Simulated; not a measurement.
## A computed series for Fe3PtN: response to strain

Base system: Fe3PtN in the anti-perovskite structure (space group Pm-3m, No. 221; a = 3.796 Å; ferromagnetic; a cell from a computed database, its experimental status unchecked). Axes: x, y, z lie along the cube axes.

Strains are applied to the cell and any free atomic positions relax; under stress the whole cell relaxes.

Calculations: PBEsol/PAW, no spin-orbit coupling.

Notes on the quantities. energy relative to the base: free energy F.

| variant | largest site moment | energy relative to the base | space group | volume per atom |
|---|---|---|---|---|
| base | 2.26 μB | 0 meV/atom | Pm-3m (No. 221) | 10.94 Å³ |
| isotropic strain −1.01 % | 2.18 μB | +7.6 meV/atom | Pm-3m (No. 221) | 10.61 Å³ |
| uniaxial strain ε_zz = +2.75 % | 2.40 μB | +9.8 meV/atom | P4/mmm (No. 123) | 11.24 Å³ |
| uniaxial stress, 2 GPa tension along z | 2.29 μB | +0.4 meV/atom | P4/mmm (No. 123) | 10.97 Å³ |

The magnetic state is the one reached from the starting moments; the real material's order can differ, and small cells can't hold many antiferromagnetic ones. Without a gap, meshes like the base's 12×12×12 leave anisotropic stresses uncertain by several tenths of a GPa, and small strain energies with them. Beyond what the load breaks, stability against distortions was not tested.
